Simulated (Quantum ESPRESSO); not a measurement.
Output of a Quantum ESPRESSO run (abridged):

```
     Message from routine setup:
     using ibrav=0 with symmetry is DISCOURAGED, use correct ibrav instead
     G-vector sticks info
     --------------------
     sticks:   dense  smooth     PW     G-vecs:    dense   smooth      PW
     Sum         511     421    127                 7631     5521     965

     bravais-lattice index     =            0
     lattice parameter (alat)  =       6.0736  a.u.
     unit-cell volume          =     158.4229 (a.u.)^3
     number of atoms/cell      =            3
     number of atomic types    =            2
     number of electrons       =        12.00
     number of Kohn-Sham states=           10
     kinetic-energy cutoff     =      40.0000  Ry
     charge density cutoff     =     200.0000  Ry
     scf convergence threshold =      1.0E-10
     mixing beta               =       0.7000
     number of iterations used =            8  plain     mixing
     Exchange-correlation= SLA  PZ   NOGX NOGC
                           (   1   1   0   0   0   0   0)

     crystal axes: (cart. coord. in units of alat)
               a(1) = (   0.000000   0.707107   0.707107 )
               a(2) = (   0.707107   0.000000   0.707107 )
               a(3) = (   0.707107   0.707107   0.000000 )

     reciprocal axes: (cart. coord. in units 2 pi/alat)
               b(1) = ( -0.707107  0.707107  0.707107 )
               b(2) = (  0.707107 -0.707107  0.707107 )
               b(3) = (  0.707107  0.707107 -0.707107 )

     ./li_lda_v1.4.uspp.F.UPF
     Pseudo is Ultrasoft, Zval =  3.0
     Using radial grid of  751 points,  5 beta functions with:
     Q(r) pseudized with 10 coefficients,  rinner =    1.150   1.150   1.150

     ./o_lda_v1.2.uspp.F.UPF
     Pseudo is Ultrasoft + core correction, Zval =  6.0
     Using radial grid of  737 points,  5 beta functions with:
     Q(r) pseudized with  8 coefficients,  rinner =    0.900   0.900   0.900
                                                       0.900   0.900

     atomic species   valence    mass     pseudopotential
     Li                3.00     6.94000     Li( 1.00)
     O                 6.00    15.99900     O ( 1.00)

     48 Sym. Ops., with inversion, found

   Cartesian axes

     site n.     atom                  positions (alat units)
         1        Li     tau(   1) = (   1.0606602   1.0606602   1.0606602  )
         2        Li     tau(   2) = (   0.3535534   0.3535534   0.3535534  )
         3        O      tau(   3) = (   0.0000000   0.0000000   0.0000000  )

     number of k points=    16  Gaussian smearing, width (Ry)=  0.0015
                       cart. coord. in units 2pi/alat
        k(    1) = (   0.0000000   0.0000000   0.0000000), wk =   0.0092593
        k(    2) = (   0.1178511   0.1178511  -0.1178511), wk =   0.0740741
        k(    3) = (   0.2357023   0.2357023  -0.2357023), wk =   0.0740741
   [... 13 lines left out ...]

     Dense  grid:     7631 G-vectors     FFT dimensions: (  27,  27,  27)

     Smooth grid:     5521 G-vectors     FFT dimensions: (  25,  25,  25)

     Initial potential from superposition of free atoms

     starting charge      11.0985, renormalised to      12.0000

     Self-consistent Calculation

     iteration #  1     ecut=    40.00 Ry     beta= 0.70
     Davidson diagonalization with overlap
     ethr =  1.00E-02,  avg # of iterations =  2.5

     Threshold (ethr) on eigenvalues was too large:
     Diagonalizing with lowered threshold

     Davidson diagonalization with overlap
     ethr =  7.79E-04,  avg # of iterations =  1.5

     total energy              =     -61.16097448 Ry
     estimated scf accuracy    <       0.09510538 Ry

     iteration #  2     ecut=    40.00 Ry     beta= 0.70
     Davidson diagonalization with overlap
     ethr =  7.93E-04,  avg # of iterations =  1.1

     total energy              =     -61.16296541 Ry
     estimated scf accuracy    <       0.00476136 Ry

     iteration #  3     ecut=    40.00 Ry     beta= 0.70
     Davidson diagonalization with overlap
     ethr =  3.97E-05,  avg # of iterations =  2.1

     total energy              =     -61.16436258 Ry
     estimated scf accuracy    <       0.00083866 Ry

   [... 4 blocks of this kind left out ...]

     iteration #  8     ecut=    40.00 Ry     beta= 0.70
     Davidson diagonalization with overlap
     ethr =  1.36E-10,  avg # of iterations =  1.8

     total energy              =     -61.16453705 Ry
     estimated scf accuracy    <          1.3E-10 Ry

     iteration #  9     ecut=    40.00 Ry     beta= 0.70
     Davidson diagonalization with overlap
     ethr =  1.06E-12,  avg # of iterations =  3.2

     End of self-consistent calculation

          k = 0.0000 0.0000 0.0000 (   645 PWs)   bands (ev):

   -39.0247 -38.5949 -12.3984   2.7466   2.7466   2.7466   8.3671  14.6279
    14.6279  14.6279

          k = 0.1179 0.1179-0.1179 (   673 PWs)   bands (ev):

   -38.9911 -38.6193 -12.3493   1.8676   2.6124   2.6124   9.0380  14.7169
    14.9886  14.9886

   [... 14 blocks of this kind left out ...]

     the Fermi energy is     3.8035 ev

!    total energy              =     -61.16453705 Ry
     estimated scf accuracy    <          4.5E-12 Ry
     smearing contrib. (-TS)   =      -0.00000000 Ry
     internal energy E=F+TS    =     -61.16453705 Ry

     The total energy is F=E-TS. E is the sum of the following terms:
     one-electron contribution =     -24.25082157 Ry
     hartree contribution      =      14.81076159 Ry
     xc contribution           =     -13.89415596 Ry
     ewald contribution        =     -37.83032111 Ry

     convergence has been achieved in   9 iterations

     Forces acting on atoms (cartesian axes, Ry/au):

     atom    1 type  1   force =     0.00000000    0.00000000    0.00000000
   [... zero for the other atoms too ...]

     Total force =     0.000000     Total SCF correction =     0.000000

          total   stress  (Ry/bohr**3)                   (kbar)     P=      -26.86
  -0.00018258   0.00000000   0.00000000          -26.86        0.00        0.00
  -0.00000000  -0.00018258   0.00000000           -0.00      -26.86        0.00
   0.00000000   0.00000000  -0.00018258            0.00        0.00      -26.86

   JOB DONE.
```

Q: What input produced this log?

A: Other spellings and defaults could give the same log, and not every line can be read from it. The input that was run (DFT, LDA (PZ), plane waves, GBRV 1.5 ultrasoft (LDA) pseudopotentials):

```fortran
&CONTROL
    calculation = 'scf'
    prefix = 'Li2O'
    outdir = './work'
    pseudo_dir = './'
    tprnfor = .true.
    tstress = .true.
/
&SYSTEM
    ibrav = 0
    nat = 3
    ntyp = 2
    ecutwfc = 40
    ecutrho = 200
    occupations = 'smearing'
    smearing = 'gauss'
    degauss = 0.00147
/
&ELECTRONS
    conv_thr = 1.0d-10
/
ATOMIC_SPECIES
Li     6.9400  li_lda_v1.4.uspp.F.UPF
O     15.9990  o_lda_v1.2.uspp.F.UPF
ATOMIC_POSITIONS {crystal}
Li    0.75000000    0.75000000    0.75000000
Li    0.25000000    0.25000000    0.25000000
O     0.00000000    0.00000000    0.00000000
K_POINTS {automatic}
6 6 6  0 0 0
CELL_PARAMETERS {angstrom}
   0.00000000     2.27263900     2.27263900
   2.27263900     0.00000000     2.27263900
   2.27263900     2.27263900     0.00000000
```

The starting cell comes from a database of computed structures (which also holds hypothetical and non-ambient phases and stackings), without a prior relaxation at this level. Its lattice was rescaled by a random factor within 2.5 % of one.
